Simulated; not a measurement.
Worked example: self-consistent single point of GaGeTe (R3m, 6 atoms in the cell) in the unnamed code.

Computed with PBEsol, default PAW files made with PBE (plane waves; the unnamed code).

The change in words: lattice scaled by 0.98; kpoints.mp_grid.grid: 5 5 5 → 18 18 18. Reference geometry:
```
GaGeTe
1.0
    2.02998     1.17201    11.96889
   -2.02998     1.17201    11.96889
    0.00000    -2.34402    11.96889
Ga Ge Te
2 2 2
Direct
  0.25598   0.25598   0.25598
  0.74541   0.74541   0.74541
  0.32224   0.32224   0.32224
  0.67776   0.67776   0.67776
  0.11363   0.11363   0.11363
  0.88637   0.88637   0.88637
```

Reference input (self-consistent single point, DFT, PBEsol, plane waves, default PAW files made with PBE): basis.ecutwfc = 420 eV; kpoints.mp_grid.grid = 5 5 5; hamiltonian.xc = pbesol; hamiltonian.pseudopotentials = {kind: paw} (the program's default PAW files); scf.occupations.method = gaussian; scf.occupations.width = 0.05 eV. This run's input differs from it in these lines:

Unnamed-code input:
```diff
@@ -2,5 +2,5 @@
   lattice:
-    - [2.029977, 1.172007, 11.968892]
-    - [-2.029977, 1.172007, 11.968892]
-    - [0.000000, -2.344015, 11.968892]
+    - [1.989377, 1.148567, 11.729514]
+    - [-1.989377, 1.148567, 11.729514]
+    - [0.000000, -2.297135, 11.729514]
   atoms:
@@ -15,3 +15,3 @@
 kpoints:
-  mp_grid: { grid: [5, 5, 5] }
+  mp_grid: { grid: [18, 18, 18] }
 hamiltonian:
```

Output (repeated stretches shortened):

```
SCF iter   1: F=—  HF=-29797.570592 eV  |F-HF|=—  |Δ(HF+E_count)|=         —  Δρ=2.79e-3  dr2=2.00e-2  ethr=1.77e-3  ⟨swp⟩=7.2  Hψ=117195  notcnv=0  defer=168
all-band conjugate gradients solve this SCF's bands
preconditioner: auto → Resta (q_TF=auto, 2.458 Å⁻¹)
SCF iter   2: F=—  HF=-29797.560210 eV  |F-HF|=—  |Δ(HF+E_count)|=   1.04e-2  Δρ=1.57e-3  dr2=4.92e-3  ethr=2.32e-5  ⟨swp⟩=2.2  Hψ=50357  notcnv=0  defer=873
   [... lines left out ...]
SCF iter   5: F=—  HF=-29797.559551 eV  |F-HF|=—  |Δ(HF+E_count)|=   4.01e-5  Δρ=7.98e-5  dr2=1.40e-5  ethr=1.23e-7  ⟨swp⟩=2.4  Hψ=51727  notcnv=0  defer=873
SCF iter   6: F=—  HF=-29797.559560 eV  |F-HF|=—  |Δ(HF+E_count)|=   8.79e-6  Δρ=4.29e-5  dr2=4.24e-6  ethr=1.62e-8  ⟨swp⟩=2.0  Hψ=51488  notcnv=0  defer=873
SCF iter   7: F=—  HF=-29797.559560 eV  |F-HF|=—  |Δ(HF+E_count)|=   3.83e-7  Δρ=1.18e-5  dr2=2.55e-7  ethr=4.93e-9  ⟨swp⟩=2.0  Hψ=47466  notcnv=0  defer=873
SCF iter   8: F=-29797.559560 eV  HF=-29797.559560 eV  |F-HF|=1.10e-8  |Δ(HF+E_count)|=   1.37e-7  Δρ=4.25e-6  dr2=2.49e-8  ethr=1.16e-10  ⟨swp⟩=10.5  Hψ=124297  notcnv=0
SCF 1 converged in 8 iterations: F = -29797.559560 eV  dr2 = 2.49e-8
Free energy (F): -29797.559560 eV
Internal energy: -29797.559560 eV  (E = F + TS)
E sigma→0 (E₀):  -29797.559560 eV
Fermi energy:    8.314721 eV
--- Forces (eV/Å), atoms counted from 1 ---
  atom   1  Ga    -0.00000000     0.00000001    -0.67010878
  atom   2  Ga    -0.00000000     0.00000000    -0.10318483
  atom   3  Ge     0.00000000    -0.00000001     0.44119400
  atom   4  Ge     0.00000000    -0.00000000     0.00702196
  atom   5  Te    -0.00000000    -0.00000001     0.54529619
  atom   6  Te     0.00000000     0.00000000    -0.22021787
--- Stress (GPa, compression-positive) ---
        2.975785       0.000000       0.000000
        0.000000       2.975785      -0.000000
        0.000000      -0.000000       4.028471
  P = ⅓ Tr σ = 3.3267 GPa (33.267 kbar)
  The stress holds the Pulay correction. Without it, at fixed plane waves, as pw.x and ABINIT print it: P = 3.2980 GPa
```

The run converged in 8 iterations. Against the reference run the free energy hardly moves (within 1 meV/atom), the pressure goes from -0.05 to 3.33 GPa, the largest force hardly changes (0.667 to 0.670 eV/Å) and the gap on the mesh goes from 0.508 to 0.498 eV. The lattice and the k-mesh change together here, so none of these differences can be put down to the compression alone or to the mesh alone, and a small one may hide two larger shifts that cancel.

The starting cell comes from a database of computed structures (which also holds hypothetical and non-ambient phases and stackings), without a prior relaxation at this level. Its lattice was rescaled by up to half a per cent. One atom (the first Ga) was moved a little off its site on purpose, which removes the inversion centre and lowers the symmetry from R-3m to R3m. For this run, on top of that: lattice scaled by 0.98. Spin-orbit coupling is off. With a pressure of about 3 GPa the cell is away from its equilibrium volume at this level. The unnamed code's pressure includes its estimate of the finite-basis (Pulay) stress.

Cost on one core of a shared machine: roughly 8 min.
